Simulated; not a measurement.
# A computed series for PbSe: element substitutions

The reference is PbSe in the rock salt structure (space group Fm-3m, No. 225; a = 6.178 Å).

Each row replaces one element on all its sites; cell and atoms are relaxed.

Computed with r2SCAN (PAW; 500 eV plane waves; scalar-relativistic without spin-orbit coupling).

```tsv
change	band gap	volume per atom
base	0.67 eV	29.48 Å³
Se → Te	1.09 eV	34.87 Å³
Pb → C	zero	12.07 Å³
Pb → Os	zero	17.05 Å³
```

Other magnetic orders, which the real material may have, were not ruled out. With Pb and Te present, leaving out spin-orbit coupling can change the band edges. Stability against distortions was not tested. As relaxed here, SeC and OsSe are hypothetical phases, not in the database extracts checked. Spin-polarised in the final run: OsSe; the other runs are not.
